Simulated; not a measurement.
Abridged output:

```
Relaxation: its limit of steps is 50 (relax.max_steps)
Pseudopotential: Sn, paw, valence charge 14
Pseudopotential: O, paw, valence charge 6
Crystal: 6 atoms, lattice volume = 75.461 Å³
Basis set: ecut = 420 eV, 1495 PW (Γ), exchange–correlation on 72×72×48 points (8 copies of the dense FFT grid, shifted against one another)
Bands: 32, of which v1, the nominal top of the filled ones, is band 26 counted from 1 (25 counted from 0)
Symmetry: 8 space group operations
k-points: 96 of 490
Functional: x = pbe(κ = 0.804, μ = 0.2195149727645171), c = pbe(β = 0.06672455060314922)
SCF iter   1: F=—  HF=-14318.845328 eV  |F-HF|=—  |Δ(HF+E_count)|=         —  Δρ=7.45e-2  dr2=3.25e0  ethr=3.10e-3  ⟨swp⟩=6.1  Hψ=14659  notcnv=0  defer=8
SCF iter   2: F=—  HF=-14318.258689 eV  |F-HF|=—  |Δ(HF+E_count)|=   5.87e-1  Δρ=3.72e-2  dr2=8.07e-1  ethr=3.10e-3  ⟨swp⟩=3.0  Hψ=6746  notcnv=0  defer=166
SCF 1 converged in 8 iterations: F = -14318.151459 eV  dr2 = 2.58e-9
relax step   1: F+E_penalty+E_count = -14318.15145927 eV  Δ(F+E_penalty+E_count) = +0.000e0 eV  max|allowed force component| = 1.533e-4 eV/Å  Δτ_max = 0.0000 Å  P = +0.007 GPa  Ω = 75.461 Å³  (8 SCF iters, dr2 threshold 1.00e-7 eV, accepted)
[... steps on the carried basis left out ...]
relax step  12: F+E_penalty+E_count = -14318.02287593 eV  Δ(F+E_penalty+E_count) = +5.774e-7 eV  max|allowed force component| = 4.400e-5 eV/Å  Δτ_max = 0.0000 Å  P = -2.666 GPa  Ω = 76.850 Å³  stress off target by 3.51e-3 GPa  SCF on the basis re-selected at this cell (its energy is not comparable with the rows above)  (5 SCF iters)
SCF converged after 5 iterations
Free energy (F): -14318.022876 eV
Internal energy: -14318.022870 eV  (E = F + TS)
E sigma→0 (E₀):  -14318.022873 eV
Entropy (-TS):   -0.000006 eV (-0.001 meV/atom)
Fermi energy:    8.813882 eV
--- Forces (eV/Å), atoms counted from 1 ---
  atom   1  Sn    -0.00000000    -0.00000000     0.00000000
  atom   2  Sn     0.00000000     0.00000000     0.00000000
  atom   3  O      0.00004400    -0.00003188     0.00000000
  atom   4  O      0.00004400     0.00003188     0.00000000
  atom   5  O     -0.00004400    -0.00003188    -0.00000000
  atom   6  O     -0.00004400     0.00003188     0.00000000
--- Stress (GPa, compression-positive) ---
       -7.996485      -0.000000       0.000000
       -0.000000      -0.002247       0.000000
        0.000000       0.000000      -0.000548
  P = ⅓ Tr σ = -2.6664 GPa (-26.664 kbar)
--- Relaxed structure (9 steps of the walk, 9 accepted, 3 SCFs on fresh bases) ---
  cell:  # Å, volume = 76.8496 Å³
    - [5.1704326453195, 6.600593057535774e-34, -3.740997743726315e-33]
    - [6.600593057535774e-34, 4.640112694108233, -1.9801779172607323e-33]
    - [-3.099944978852519e-33, -1.3281299159350608e-33, 3.2032171443487862]
  atoms:
    - { symbol: Sn, position: [-1.1977910792875348e-19, -1.197791079287535e-19, 7.947099147639497e-35] }
    - { symbol: Sn, position: [0.5, 0.5, 0.5] }
    - { symbol: O, position: [0.3186937686454038, 0.2937745838816952, -4.679417256158418e-34] }
    - { symbol: O, position: [0.8186937686454039, 0.2062254161183048, 0.5] }
    - { symbol: O, position: [0.18130623135459625, 0.7937745838816951, 0.5] }
    - { symbol: O, position: [0.6813062313545961, 0.7062254161183048, 2.458124096407919e-34] }
```

Task: What was computed, and what are the main results?

Result: SnO2, 6 atoms in the cell, with PBE (PAW; 420 eV plane waves; scalar-relativistic without spin-orbit coupling), earlier PAW set, from a series relaxed to a target (uniaxial stress, 8 GPa tension along x). The last SCF converged to F = -14318.022876 eV, or -2386.3371 eV per atom. The total energy compares only with runs of the same code, potentials and settings.

Load acts through the strain it causes; cell and atoms are relaxed under it. Stability under load was not tested beyond the relaxation. The cell was made from SnO2 in the rutile structure (space group P4_2/mnm, No. 136) by this change: uniaxial stress, 8 GPa tension along x.

Keys are those of the program.
